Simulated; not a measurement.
A structure of rock-salt TaN (1 1 1) on wurtzite GaN (1 0 0) (film strained to the substrate, faces as cut) off equilibrium:

```yaml
crystal:
  lattice:
    - [5.24313, 0.00003, -0.03240]
    - [0.00050, 3.21889, 0.01984]
    - [0.27277, -0.11097, 24.92538]
  atoms:
    - { symbol: Ga, position: [0.43673, 0.33930, 0.08187] }
    - { symbol: Ga, position: [0.91664, 0.83801, 0.04025] }
    - { symbol: N, position: [0.81187, 0.33811, 0.08261] }
    - { symbol: N, position: [0.31363, 0.83974, 0.04492] }
    - { symbol: Ga, position: [0.43437, 0.83638, 0.19422] }
    - { symbol: Ga, position: [0.93534, 0.33678, 0.15687] }
    - { symbol: N, position: [0.81081, 0.83717, 0.19452] }
    - { symbol: N, position: [0.31149, 0.33626, 0.15683] }
    - { symbol: Ga, position: [0.43044, 0.33583, 0.30636] }
    - { symbol: Ga, position: [0.93137, 0.83639, 0.26926] }
    - { symbol: N, position: [0.80740, 0.33651, 0.30686] }
    - { symbol: N, position: [0.30819, 0.83596, 0.26910] }
    - { symbol: Ga, position: [0.42808, 0.83567, 0.41799] }
    - { symbol: Ga, position: [0.92744, 0.33603, 0.38159] }
    - { symbol: N, position: [0.80423, 0.83523, 0.41903] }
    - { symbol: N, position: [0.30449, 0.33640, 0.38120] }
    - { symbol: Ga, position: [0.42450, 0.33463, 0.52777] }
    - { symbol: Ga, position: [0.92414, 0.83499, 0.49367] }
    - { symbol: N, position: [0.79822, 0.33333, 0.52886] }
    - { symbol: N, position: [0.29880, 0.83518, 0.49270] }
    - { symbol: N, position: [0.45138, 0.33099, 0.60631] }
    - { symbol: N, position: [0.01214, 0.83410, 0.60048] }
    - { symbol: N, position: [0.09165, 0.32951, 0.69445] }
    - { symbol: N, position: [0.64680, 0.83949, 0.70194] }
    - { symbol: N, position: [0.79512, 0.32627, 0.80032] }
    - { symbol: N, position: [0.32436, 0.84531, 0.80485] }
    - { symbol: N, position: [0.47204, 0.33032, 0.90204] }
    - { symbol: N, position: [0.02619, 0.84580, 0.90562] }
    - { symbol: Ta, position: [0.31228, 0.83126, 0.65730] }
    - { symbol: Ta, position: [0.82267, 0.32998, 0.61164] }
    - { symbol: Ta, position: [0.97849, 0.82499, 0.74790] }
    - { symbol: Ta, position: [0.44885, 0.33790, 0.74797] }
    - { symbol: Ta, position: [0.66806, 0.82614, 0.85652] }
    - { symbol: Ta, position: [0.14152, 0.35203, 0.85112] }
    - { symbol: Ta, position: [0.33752, 0.83490, 0.96348] }
    - { symbol: Ta, position: [0.83593, 0.33974, 0.94432] }
```

Calculation: PBE (plane waves to 420 eV, PAW). No spin–orbit coupling; the runs are not spin-polarised. Its k-point mesh 6×10×1, Fermi–Dirac width 0.05 eV.

**Question.** What forces act on the atoms (eV/Å, in the order given), and what is the pressure?

**Answer.** 
| atom | Fx | Fy | Fz |
|---|---|---|---|
| Ga1 | -0.014 | -0.025 | -0.073 |
| Ga2 | 0.044 | 0.016 | -0.013 |
| N3 | -0.009 | -0.015 | 0.090 |
| N4 | -0.022 | -0.019 | -0.043 |
| Ga5 | -0.019 | -0.013 | -0.081 |
| Ga6 | -0.020 | 0.026 | -0.113 |
| N7 | 0.015 | -0.032 | 0.124 |
| N8 | 0.023 | 0.038 | 0.062 |
| Ga9 | -0.003 | -0.004 | -0.096 |
| Ga10 | -0.014 | 0.017 | -0.126 |
| N11 | -0.014 | -0.025 | 0.081 |
| N12 | 0.027 | 0.016 | 0.063 |
| Ga13 | -0.004 | 0.008 | -0.127 |
| Ga14 | 0.007 | -0.010 | -0.155 |
| N15 | -0.042 | 0.013 | -0.083 |
| N16 | 0.030 | -0.019 | 0.072 |
| Ga17 | -0.242 | 0.000 | -0.136 |
| Ga18 | 0.113 | -0.044 | -0.124 |
| N19 | -0.149 | 0.059 | -1.043 |
| N20 | 0.042 | -0.013 | 0.111 |
| N21 | -0.560 | 0.045 | 0.369 |
| N22 | 0.470 | -0.374 | 0.456 |
| N23 | 0.335 | -0.029 | 0.157 |
| N24 | -0.410 | -0.078 | 0.007 |
| N25 | 0.061 | -0.009 | 0.051 |
| N26 | 0.059 | -0.030 | 0.013 |
| N27 | -0.058 | 0.005 | 0.049 |
| N28 | -0.033 | -0.027 | -0.022 |
| Ta29 | -0.479 | 0.098 | -0.206 |
| Ta30 | 0.681 | 0.309 | 0.556 |
| Ta31 | -0.070 | 0.034 | -0.144 |
| Ta32 | 0.252 | 0.058 | 0.099 |
| Ta33 | -0.012 | 0.042 | -0.041 |
| Ta34 | 0.013 | -0.038 | 0.101 |
| Ta35 | 0.011 | 0.036 | 0.085 |
| Ta36 | -0.007 | -0.013 | 0.079 |

Pressure: 1.56 GPa.
